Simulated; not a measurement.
The parent structure is AlV4C3 (space group P6_3/mmc, No. 194; a cell from a computed database, its experimental status unchecked).

```cif
data_C6Al2V8
_chemical_formula_sum 'Al2 V8 C6'
_space_group_name_H-M_alt 'P63/mmc'
_space_group_IT_number 194
_space_group_name_Hall '-P 6c 2c'
_cell_length_a 2.89065
_cell_length_b 2.89065
_cell_length_c 22.57372
_cell_angle_alpha 90.000
_cell_angle_beta 90.000
_cell_angle_gamma 120.000
loop_
_atom_site_label
_atom_site_type_symbol
_atom_site_symmetry_multiplicity
_atom_site_Wyckoff_symbol
_atom_site_fract_x
_atom_site_fract_y
_atom_site_fract_z
_atom_site_occupancy
Al1 Al 2 c 0.33333 0.66667 0.25000 1
V1 V 4 e 0.00000 0.00000 0.15442 1
V2 V 4 f 0.33333 0.66667 0.05436 1
C1 C 4 f 0.66667 0.33333 0.10756 1
C2 C 2 a 0.00000 0.00000 0.00000 1
```

All numbers come from PBEsol (PAW; 420 eV plane waves; spin-orbit coupling left out).

Before the change:

| Quantity | Value |
|---|---|
| Lattice parameter a | 2.891 Å |
| c/a ratio | 7.809 |

Perturbation: a hydrostatic pressure of 3 GPa.

### Question
What does the calculation give for the lattice parameter a after the change?

### Answer
The lattice parameter a shrinks by 0.0113 Å to 2.879 Å.

### Question
How does this affect the c/a ratio?

### Answer
The c/a ratio falls by 0.006 to 7.803.

Load acts through the strain it causes; cell and atoms are relaxed under it. Stability against distortions was not tested. Seeded moments were not kept for the base. All final runs are without spin polarisation.
